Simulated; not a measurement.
The reference is ZnSe in the zinc blende structure (space group F-43m, No. 216; a = 5.733 Å). Axes: x, y, z lie along the cube axes.

Method: PBE (PAW; 420 eV plane waves; without spin-orbit coupling).

Base values:

The band gap comes out as 1.15 eV and the electron mass is 0.090 mₑ (at Γ). The valence-band top at Γ comes out as 0.00, 0.00, 0.00 eV.

One thing is altered: uniaxial strain ε_zz = −2.00 %, all other strain components held at zero, atoms relaxed at fixed cell.

**Question.** What happens to the band gap?

**Answer.** The band gap rises by 0.03 eV to 1.18 eV.

**Question.** What happens to the electron mass?

**Answer.** The electron mass changes from 0.090 mₑ (at Γ) to 0.093 mₑ (at Γ).

**Question.** What happens to the valence-band top at Γ?

**Answer.** The valence-band top at Γ (three highest levels, from the VBM) changes from 0.00, 0.00, 0.00 eV to 0.00, -0.07, -0.07 eV.

Masses are band curvatures over ±0.01 Å⁻¹ around the edge. Stability against distortions was not tested.
